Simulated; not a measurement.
Consider this model of amorphous silicon oxynitride (Si24O36N8).

```xyz
68
Lattice="9.8225 0.0000 0.0000 0.0000 9.8225 0.0000 0.0000 0.0000 9.8225" Properties=species:S:1:pos:R:3 pbc="T T T"
Si     0.3593     5.3183     4.2893
Si     3.1446     5.7193     5.8807
Si     0.6297     6.3074     0.3239
Si     5.9198     5.6781     4.2920
Si     8.1963     4.4637     6.5409
Si     6.6228     9.7301     7.8240
Si     3.1660     4.9822     0.9031
Si     3.1451     3.6898     8.0342
Si     8.7302     1.9363     7.6401
Si     2.6136     7.5778     8.2120
Si     5.8384     0.4494     2.1304
Si     1.0106     9.7251     6.5720
Si     8.9680     0.0207     4.2085
Si     8.3805     4.2719     9.5128
Si     8.0237     8.4651     0.3563
Si     6.2664     0.5228     5.1390
Si     9.7096     0.6007     1.7963
Si     5.0174     8.5710     0.0404
Si     2.0899     0.5522     4.0858
Si     0.9205     3.1330     0.1120
Si     5.8796     2.6582     6.8897
Si     5.9672     3.7640     1.8501
Si     1.5714     2.8057     2.6735
Si     1.1226     7.7698     4.4276
O      6.6060     4.0402     6.2885
O      9.7999     0.7644     7.4639
O      9.0783     3.0974     6.5540
O      2.7169     4.3230     6.5920
O      5.3806     1.8275     5.5838
O      7.8571     8.9838     8.5603
O      5.8102     2.1201     1.8806
O      4.2808     5.4846     4.7541
O      6.3544     4.3610     3.3265
O      6.2316     9.1899     6.3037
O      2.0732     6.1751     1.2605
O      3.6501     7.7744     9.4458
O      9.5751     9.4239     0.5326
O      8.0827     5.0356     8.0893
O      2.8026     1.7833     3.2559
O      5.2374     9.6626     8.6534
O      9.0185     2.6905     9.1204
O      2.4100     8.6934     3.9410
O      4.5914     2.9526     7.8477
O      7.8898     0.8752     5.0942
O      2.0208     8.9358     7.5499
O      1.2673     6.7969     8.7079
O      8.9309     5.3708     5.4032
O      4.6276     9.5160     1.3389
O      2.0315     0.8683     5.6917
O      1.8950     2.8011     8.6279
O      3.4613     6.8456     6.9953
O      3.3680     4.9034     9.1061
O      7.1112     4.1182     0.6893
O      2.3521     3.5825     1.2773
O      4.6360     4.7272     1.5442
O      6.3662     7.6805     0.2394
O      8.9833     7.0398     0.5710
O      1.6951     6.2942     5.1865
O      0.2032     6.7904     3.4617
O      5.6182     0.1102     3.7260
N      0.1156     4.6740     0.2481
N      0.0791     8.7628     5.3948
N      0.5328     0.6890     3.4445
N      7.2935     9.4174     1.7274
N      0.6034     2.0763     1.3934
N      8.2536     0.1322     2.6078
N      0.9503     3.9578     3.6765
N      7.0428     1.6182     7.6771
```

All values below come from PBE, scalar-relativistic without spin-orbit coupling (plane waves to 420 eV, PAW).

The cell was made by melting and quenching with the CHGNet potential and then relaxed with DFT. O and N atoms were pushed apart under 1.9 Å during the dynamics, to hinder bonds among them. The hot cell started wider than the set density and was brought back towards it in steps. It is the lowest in DFT energy of 2 quenches. It is a model cell: composition and starting density were chosen by hand, and all elements were melted together. No dispersion term was used. A short ab initio anneal came between quench and relaxation. Its density started from a set value of 2.36 and ended at 2.39 g/cm³. Cooling (nominally 600 K/ps over its main leg) ran many orders faster than in experiment, which tends to leave more defects and strain. Values belong to this one cell and scatter from quench to quench. The volume was free in the relaxation, at fixed shape. Stress components on the final sampling reach 2.8 GPa.

Bonds are counted up to Si-Si 2.60 Å, Si-O 2.10 Å, Si-N 2.04 Å, O-O 1.58 Å, O-N 1.64 Å, N-N 1.70 Å. Two cations that share two anions don't count as bonded, nor two that share one unless they lie closer than Si-Si 2.38 Å.

Question: Give the coordination numbers, mean bond lengths and angles.

Answer: 
* **Mean coordination of Si by anions**: 4.00 (1 with 2, 21 with 4, 2 with 5)
* **Mean coordination of O**: 2.08 (33 with 2, 3 with 3)
* **Mean coordination of N**: 2.88 (1 with 2, 7 with 3)
* **Mean Si-O bond**: 1.670 Å (spread 0.068 Å, 75 counted)
* **Mean Si-N bond**: 1.733 Å (spread 0.054 Å, 21 counted)
* **Mean N-N bond**: 1.409 Å (spread 0.000 Å, 1 counted)
* **Bond angle at Si**: mean 108.9°, spread 13.4°
* **Bond angle at O**: mean 128.6°, spread 18.2°
* **Bond angle at N**: mean 119.4°, spread 17.4°

Question: Which atoms depart from the most common coordination of their element?

Answer: Si4 has 2 (O33 1.69 Å, O32 1.71 Å); Si15 has 5 (O30 1.71 Å, O57 1.73 Å, N64 1.82 Å, O37 1.83 Å, O56 1.84 Å); Si20 has 5 (O50 1.66 Å, N65 1.69 Å, N61 1.74 Å, O54 1.90 Å, O41 1.96 Å); O41 has 3 (Si9 1.69 Å, Si14 1.75 Å, Si20 1.96 Å); O54 has 3 (Si7 1.66 Å, Si23 1.78 Å, Si20 1.90 Å); O58 has 3 (Si2 1.71 Å, Si24 1.76 Å, Si1 1.88 Å); N67 has 2 (Si1 1.60 Å, Si23 1.65 Å).
